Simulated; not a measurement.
## SrF2: point defects

Start from an 18-atom supercell of SrF2 in the fluorite structure (space group Fm-3m, No. 225) at its relaxed geometry.

```xyz
18
Lattice="2.9286 5.8573 2.9286 2.9286 -5.8573 2.9286 5.8573 2.9286 -2.9286" Properties=species:S:1:pos:R:3 pbc="T T T"
Sr     5.8573     0.0000     0.0000
Sr     0.0000     0.0000     0.0000
Sr     2.9286     2.9286     0.0000
Sr     5.8573     5.8573     0.0000
Sr     2.9286     0.0000     2.9286
Sr     5.8573     2.9286     2.9286
F      7.3216     1.4643     1.4643
F      1.4643     1.4643     1.4643
F      4.3930     4.3930     1.4643
F      4.3930     1.4643    -1.4643
F      4.3930     1.4643     4.3930
F      4.3930    -1.4643     1.4643
F      7.3216    -1.4643     1.4643
F      1.4643    -1.4643     1.4643
F      4.3930     1.4643     1.4643
F      7.3216     4.3930     1.4643
F      4.3930    -1.4643     4.3930
F      7.3216     1.4643     4.3930
```

One neutral defect a cell, atoms relaxed at fixed cell.

The values are results of an electronic-structure code, PBE, PAW, cutoff 420 eV, no spin-orbit coupling, not measurements.

```json
[
 {"change": "perfect supercell", "gap of the supercell": "6.78 eV", "total moment of the cell": "–", "pressure": "0.0 GPa", "largest displacement of a host atom from its site in the perfect cell": "–"},
 {"change": "H interstitial (started 2.04 Å from the nearest host atom)", "gap of the supercell": "3.39 eV", "total moment of the cell": "1.0 μB", "pressure": "0.4 GPa", "largest displacement of a host atom from its site in the perfect cell": "0.02 Å"},
 {"change": "F vacancy, symmetric start", "gap of the supercell": "0.12 eV", "total moment of the cell": "1.0 μB", "pressure": "0.4 GPa", "largest displacement of a host atom from its site in the perfect cell": "0.04 Å"},
 {"change": "Sr vacancy, symmetric start", "gap of the supercell": "zero", "total moment of the cell": "2.0 μB", "pressure": "1.6 GPa", "largest displacement of a host atom from its site in the perfect cell": "0.18 Å"},
 {"change": "F on a Sr site (antisite)", "gap of the supercell": "zero", "total moment of the cell": "3.0 μB", "pressure": "1.9 GPa", "largest displacement of a host atom from its site in the perfect cell": "0.21 Å"}
]
```

Other magnetic orders, which the real material may have, were not ruled out. In so small a cell the defect repeats every few ångströms: this is an ordered compound, not a dilute defect. The mesh was chosen for an insulator and is coarse for the gapless case. Defects with a symmetric start kept the site's symmetry and may sit on a saddle; the others started slightly shaken. A gap here joins edges of opposite spin (a spin-flip gap).
